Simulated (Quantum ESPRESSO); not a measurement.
Input and output of a self-consistent single point for Cd (P1, 4 atoms in the cell) (Quantum ESPRESSO)

Level of theory: revPBE, GBRV 1.5 ultrasoft (PBE) pseudopotentials (plane waves; Quantum ESPRESSO 7.5).

Input:

```fortran
&control
    calculation = 'scf'
    prefix = 'cd'
    outdir = './tmp/'
    pseudo_dir = './'
    tprnfor = .true.
    tstress = .true.
/
&system
    ibrav = 0
    nat = 4
    ntyp = 1
    ecutwfc = 40
    ecutrho = 200
    occupations = 'smearing'
    smearing = 'gaussian'
    degauss = 0.0073499
    input_dft = 'revpbe'
/
&electrons
    conv_thr = 1.0d-10
/
ATOMIC_SPECIES
Cd   112.4140  cd_pbe_v1.uspp.F.UPF
ATOMIC_POSITIONS angstrom
Cd   -0.039131392   -0.090189527   -0.085005267
Cd   -0.085148865    0.080061131    5.175383098
Cd    0.045797900    1.903273048    2.568679607
Cd    1.649582357    0.828079348    7.506011562
K_POINTS automatic
8 8 2  0 0 0
CELL_PARAMETERS bohr
   5.937895539     0.000000000     0.000000000
  -2.968946825     5.142368084     0.000000000
   0.000000000     0.000000000    19.105218047
```

The program printed (abridged):

```
     G-vector sticks info
     --------------------
     sticks:   dense  smooth     PW     G-vecs:    dense   smooth      PW
     Sum         499     379    121                27921    19835    3415

     bravais-lattice index     =            0
     lattice parameter (alat)  =       5.9379  a.u.
     unit-cell volume          =     583.3749 (a.u.)^3
     number of atoms/cell      =            4
     number of atomic types    =            1
     number of electrons       =        48.00
     number of Kohn-Sham states=           29
     kinetic-energy cutoff     =      40.0000  Ry
     charge density cutoff     =     200.0000  Ry
     scf convergence threshold =      1.0E-10
     mixing beta               =       0.7000
     number of iterations used =            8  plain     mixing
     Exchange-correlation= REVPBE
                           (   1   4   4   4   0   0   0)

     crystal axes: (cart. coord. in units of alat)
               a(1) = (   1.000000   0.000000   0.000000 )
               a(2) = (  -0.500000   0.866025   0.000000 )
               a(3) = (   0.000000   0.000000   3.217507 )

     reciprocal axes: (cart. coord. in units 2 pi/alat)
               b(1) = (  1.000000  0.577350 -0.000000 )
               b(2) = (  0.000000  1.154701  0.000000 )
               b(3) = (  0.000000 -0.000000  0.310800 )

     ./cd_pbe_v1.uspp.F.UPF
     Pseudo is Ultrasoft + core correction, Zval = 12.0
     Using radial grid of  889 points,  6 beta functions with:
     Q(r) pseudized with  6 coefficients,  rinner =    1.000   1.000   1.000
                                                       1.000   1.000

     atomic species   valence    mass     pseudopotential
     Cd               12.00   112.41400     Cd( 1.00)

     No symmetry found

   Cartesian axes

     site n.     atom                  positions (alat units)
         1        Cd     tau(   1) = (  -0.0124535  -0.0287027  -0.0270528  )
         2        Cd     tau(   2) = (  -0.0270985   0.0254793   1.6470577  )
         3        Cd     tau(   3) = (   0.0145751   0.6057137   0.8174783  )
         4        Cd     tau(   4) = (   0.5249770   0.2635350   2.3887766  )

     number of k points=    68  Gaussian smearing, width (Ry)=  0.0073
                       cart. coord. in units 2pi/alat
        k(    1) = (   0.0000000   0.0000000   0.0000000), wk =   0.0156250
        k(    2) = (   0.0000000   0.0000000  -0.1553998), wk =   0.0156250
        k(    3) = (   0.0000000   0.1443376   0.0000000), wk =   0.0312500
   [... 65 lines left out ...]

     Dense  grid:    27921 G-vectors     FFT dimensions: (  27,  27,  90)

     Smooth grid:    19835 G-vectors     FFT dimensions: (  24,  24,  80)

     Initial potential from superposition of free atoms

     starting charge      45.9998, renormalised to      48.0000

     negative rho (up, down):  8.890E-02 0.000E+00

     Self-consistent Calculation

     iteration #  1     ecut=    40.00 Ry     beta= 0.70
     Davidson diagonalization with overlap
     ethr =  1.00E-02,  avg # of iterations =  2.2

     negative rho (up, down):  8.280E-02 0.000E+00

     total energy              =    -458.84758108 Ry
     estimated scf accuracy    <       0.56735939 Ry

     iteration #  2     ecut=    40.00 Ry     beta= 0.70
     Davidson diagonalization with overlap
     ethr =  1.18E-03,  avg # of iterations =  2.0

     negative rho (up, down):  8.615E-02 0.000E+00

     total energy              =    -459.03528576 Ry
     estimated scf accuracy    <       0.23028135 Ry

     iteration #  3     ecut=    40.00 Ry     beta= 0.70
     Davidson diagonalization with overlap
     ethr =  4.80E-04,  avg # of iterations =  4.0

     negative rho (up, down):  8.644E-02 0.000E+00

     total energy              =    -459.05122229 Ry
     estimated scf accuracy    <       0.35678923 Ry

   [... 10 blocks of this kind left out ...]

     iteration # 14     ecut=    40.00 Ry     beta= 0.70
     Davidson diagonalization with overlap
     ethr =  1.88E-12,  avg # of iterations =  5.6

     negative rho (up, down):  8.781E-02 0.000E+00

     total energy              =    -459.09324029 Ry
     estimated scf accuracy    <          1.4E-10 Ry

     iteration # 15     ecut=    40.00 Ry     beta= 0.70
     Davidson diagonalization with overlap
     ethr =  2.97E-13,  avg # of iterations =  3.0

     negative rho (up, down):  8.781E-02 0.000E+00

     End of self-consistent calculation

          k = 0.0000 0.0000 0.0000 (  2433 PWs)   bands (ev):

     1.9504   2.2834   2.3333   2.4473   2.4515   2.4613   2.4748   2.5812
     2.6699   2.6913   2.7254   2.7468   2.7955   2.8181   2.9382   3.0654
     3.1249   3.1909   3.2098   3.3349   3.4163   4.6191   4.7470   9.4448
    10.6375  18.2007  18.4728  23.7925  24.0963

          k = 0.0000 0.0000-0.1554 (  2462 PWs)   bands (ev):

     1.9636   2.2048   2.3973   2.4502   2.4705   2.4755   2.5134   2.5711
     2.6577   2.6647   2.6861   2.7152   2.8618   2.9849   3.0240   3.0383
     3.0782   3.2284   3.2714   3.3452   3.3592   3.5334   6.7522   7.0646
    13.6544  14.1877  22.6322  23.6679  23.8939

   [... 66 blocks of this kind left out ...]

     the Fermi energy is    11.7301 ev

!    total energy              =    -459.09324029 Ry
     estimated scf accuracy    <          9.6E-11 Ry
     smearing contrib. (-TS)   =      -0.00015935 Ry
     internal energy E=F+TS    =    -459.09308094 Ry

     The total energy is F=E-TS. E is the sum of the following terms:
     one-electron contribution =     -71.62653937 Ry
     hartree contribution      =      85.06690414 Ry
     xc contribution           =    -157.79754249 Ry
     ewald contribution        =    -314.73590322 Ry

     convergence has been achieved in  15 iterations

     negative rho (up, down):  8.781E-02 0.000E+00

     Forces acting on atoms (cartesian axes, Ry/au):

     atom    1 type  1   force =     0.00204000    0.00123954    0.00755322
     atom    2 type  1   force =     0.00657925   -0.00392408   -0.02602870
     atom    3 type  1   force =    -0.00186592   -0.00105268   -0.00239139
     atom    4 type  1   force =    -0.00675334    0.00373723    0.02086687

     Total force =     0.036114     Total SCF correction =     0.000059

     negative rho (up, down):  8.781E-02 0.000E+00
          total   stress  (Ry/bohr**3)                   (kbar)     P=       42.48
   0.00020101  -0.00000954  -0.00002340           29.57       -1.40       -3.44
  -0.00000954   0.00020128   0.00001857           -1.40       29.61        2.73
  -0.00002340   0.00001857   0.00046395           -3.44        2.73       68.25

   JOB DONE.
```

The run converged in 15 iterations.

The starting cell was generated: these elements placed on a structure prototype, without a prior relaxation; it need not be a known phase or ordering of this composition. Its atoms were displaced at random from the sites of space group no. 194. With a pressure of about 4 GPa the cell is away from its equilibrium volume at this level.

Cost on one core of a shared machine: roughly 3 min.
